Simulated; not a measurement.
## KCl: response to strain

Consider KCl in the rock salt structure (space group Fm-3m, No. 225).

```yaml
crystal:
  lattice:
    - [0.00000, 3.12135, 3.12135]
    - [3.12135, 0.00000, 3.12135]
    - [3.12135, 3.12135, 0.00000]
  atoms:
    - { symbol: K, position: [0.00000, 0.00000, 0.00000] }
    - { symbol: Cl, position: [0.50000, 0.50000, 0.50000] }
```

Cartesian axes are those of the cell as printed.

Strains are applied to the cell and any free atomic positions relax.

Calculations: unnamed code, PBEsol, PAW, cutoff 420 eV, scalar-relativistic without spin-orbit coupling.

Notes on the quantities. pressure: mean of the normal stresses, compression positive; energy relative to the base: free energy F.

```json
[
 {"case": "base", "pressure": "0.01 GPa", "energy relative to the base": "0 meV/atom", "band gap": "5.10 eV"},
 {"case": "uniaxial strain ε_zz = −2.50 %", "pressure": "0.55 GPa", "energy relative to the base": "+2.9 meV/atom", "band gap": "…"},
 {"case": "uniaxial strain ε_zz = −2.00 %", "pressure": "0.43 GPa", "energy relative to the base": "+1.8 meV/atom", "band gap": "…"},
 {"case": "uniaxial strain ε_zz = −1.00 %", "pressure": "0.21 GPa", "energy relative to the base": "+0.4 meV/atom", "band gap": "5.13 eV"},
 {"case": "uniaxial strain ε_zz = +0.50 %", "pressure": "-0.08 GPa", "energy relative to the base": "+0.1 meV/atom", "band gap": "5.09 eV"},
 {"case": "uniaxial strain ε_zz = +1.00 %", "pressure": "-0.16 GPa", "energy relative to the base": "+0.4 meV/atom", "band gap": "5.07 eV"},
 {"case": "uniaxial strain ε_zz = +1.50 %", "pressure": "-0.24 GPa", "energy relative to the base": "+0.8 meV/atom", "band gap": "5.05 eV"},
 {"case": "uniaxial strain ε_zz = +2.00 %", "pressure": "-0.32 GPa", "energy relative to the base": "+1.5 meV/atom", "band gap": "…"},
 {"case": "uniaxial strain ε_zz = +2.50 %", "pressure": "-0.39 GPa", "energy relative to the base": "+2.2 meV/atom", "band gap": "5.02 eV"},
 {"case": "uniaxial strain ε_zz = +3.00 %", "pressure": "-0.45 GPa", "energy relative to the base": "+3.1 meV/atom", "band gap": "5.00 eV"}
]
```

Q: What belongs in the blanks?

A: 
- uniaxial strain ε_zz = −2.50 %, band gap: 5.17 eV
- uniaxial strain ε_zz = −2.00 %, band gap: 5.16 eV
- uniaxial strain ε_zz = +2.00 %, band gap: 5.03 eV

Gaps are Kohn–Sham eigenvalue differences; semilocal functionals usually give less than the measured gap. No phonon test of stability was made.
